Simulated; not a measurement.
Start from Se (space group P3_121, No. 152; made of chains).

```yaml
crystal:
  lattice:
    - [4.50569, 0.00000, 0.00000]
    - [-2.25284, 3.90204, 0.00000]
    - [0.00000, 0.00000, 4.99129]
  atoms:
    - { symbol: Se, position: [0.21709, 0.00000, 0.83333] }
    - { symbol: Se, position: [0.00000, 0.21709, 0.16667] }
    - { symbol: Se, position: [0.78291, 0.78291, 0.50000] }
```

The other end (x = 1) is Te (space group P3_121, No. 152; made of chains): 36.43 Å³/atom, gap 0.54 eV.

Computed with plane-wave PAW DFT at the r2SCAN level (unnamed code 500 eV), no spin-orbit coupling.

For the base:

| Property | Result |
|---|---|
| Band gap | 1.33 eV |
| Shortest interatomic distance | 2.375 Å |

Perturbation: Te replaces 50.0 % of the Se, ordered in a cell of 6 atoms (starting symmetry P1) and fully relaxed.

Starting cell:

```
CELL_PARAMETERS angstrom
     -4.68292     0.00000     0.00000
      0.00000     0.00000    -5.18762
      0.00000    -8.11105     0.00000
ATOMIC_POSITIONS crystal
  Se 0.78291 0.16667 0.00000
  Te 0.28291 0.16667 0.50000
  Se 0.10854 0.83333 0.89146
  Se 0.60854 0.83333 0.39146
  Te 0.60854 0.50000 0.60854
  Te 0.10854 0.50000 0.10854
```

Estimate the effect on the band gap.

The band gap shrinks by 0.43 eV (1.33 eV → 0.90 eV).

Predict the new shortest interatomic distance.

The shortest interatomic distance rises by 0.038 Å to 2.413 Å.

How does this affect the gap character?

The gap character (in this cell's own zone, which can be folded) comes out as indirect, Y → k = (0.286, -1/2, 0) in the run's primitive reciprocal basis.

What does the calculation give for the deviation of the volume from the linear after the change?

The deviation of the volume from the linear (Vegard-type) interpolation comes out as -1.5 %.

Each cell is one ordered arrangement of few atoms, which overstates ordering effects compared with a random alloy. With Te present, leaving out spin-orbit coupling can change the band edges. No phonon test of stability was made. No dispersion term is included, though the crystal is made of layers, chains or molecules, so its spacings can come out too wide. Labels are those of the standard path for the cell's own space group.
